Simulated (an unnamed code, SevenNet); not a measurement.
CdI₂ (P3m1, No. 156, 9 atoms in the cell; start mp-570437; a measured phase of this formula has another space group): properties by level of theory

| level (code) | lattice constant a (Å) | lattice parameter c (Å) |
|---|---|---|
| SevenNet-0 | 4.337 | 23.377 |
| SevenNet-l3i5 | 4.337 | 23.240 |
| LDA (unnamed code) | 4.164 | 19.971 |
| PBE (unnamed code) | (withheld) | 23.223 |
| PBEsol (unnamed code) | 4.221 | (withheld) |
| PBE-D4 (unnamed code) | 4.240 | (withheld) |

Question: Fill in the missing entries.

Answer: 
- PBE (unnamed code), lattice constant a (Å): 4.330
- PBEsol (unnamed code), lattice parameter c (Å): 20.913
- PBE-D4 (unnamed code), lattice parameter c (Å): 20.438

Caveats: the relaxation could not lower the start's symmetry, so the cell can be a saddle point above a distorted one (SevenNet-0, SevenNet-l3i5, LDA, PBE, PBEsol, PBE-D4). The unnamed code's density-functional and Hartree–Fock values are scalar-relativistic unless marked +SOC, with PAW data made under PBE.

Static lattice: no zero-point or thermal effects.

A start named mp-… is a Materials Project structure, which need not be a measured phase.
